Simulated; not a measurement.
Consider GaAs in the zinc blende structure (space group F-43m, No. 216; a = 5.746 Å). Axes: x, y, z lie along the cube axes.

Calculations: PBE (plane waves to 420 eV, PAW, without spin-orbit coupling).

Base values:

```
Item       Result
--------  -------
Band gap  0.16 eV
```

Perturbation: a free-standing slab of 6 layers (12 atoms, 2 a layer) is cut normal to [110], with 15 Å of vacuum and the in-plane cell held at bulk.

Problem. Predict the new band gap, excess energy per area of both faces and change of the spacing d23 from its bulk value of 2.031 Å.

Solution. The band gap increases by 0.71 eV to 0.87 eV; the excess energy per area of both faces (slab less bulk energy over the cell's area: twice a surface energy) comes out as 1.13 J/m²; the change of the spacing d23 from its bulk value of 2.031 Å comes out as +1.8 %.

Slab and bulk use different k-meshes, which limits the precision of the excess energy. Whether these cells are dynamically stable was not tested. A zero or small gap of GaAs can be the functional's error rather than a property of the material.

The program is a quantum-chemistry and plane-wave code.
